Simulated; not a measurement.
The parent structure is In2Co3S2 (space group R-3m, No. 166; a = 5.237 Å, c = 13.385 Å (hexagonal axes); non-magnetic). Axes: x lies along a and z along c of the hexagonal cell.

Computed with an electronic-structure code, PBEsol, PAW, cutoff 420 eV, scalar-relativistic without spin-orbit coupling.

Base values:

Pressure: 0.0 GPa
Shortest interatomic distance: 2.129 Å

Modification: the cell is compressed by 4.62 % along y with no lateral relaxation; the atoms relax in the strained cell.

### Question
How does this affect the pressure?

### Answer
The pressure (mean of the normal stresses, compression positive) goes from zero to 6.6 GPa.

### Question
How does this affect the energy relative to the base?

### Answer
The energy grows by 25 meV/atom.

### Question
Predict the new shortest interatomic distance.

### Answer
The shortest interatomic distance shrinks by 0.0171 Å (2.129 Å → 2.111 Å).

### Question
How does this affect the largest internal atomic displacement?

### Answer
The largest internal atomic displacement amounts to 0.032 Å.

Without a gap, meshes like the base's 11×11×11 leave anisotropic stresses uncertain by several tenths of a GPa, and small strain energies with them. Whether these cells are dynamically stable was not tested. Seeded moments were not kept for the base. The final runs are not spin-polarised. An odd electron count without spin: In2Co3S2.
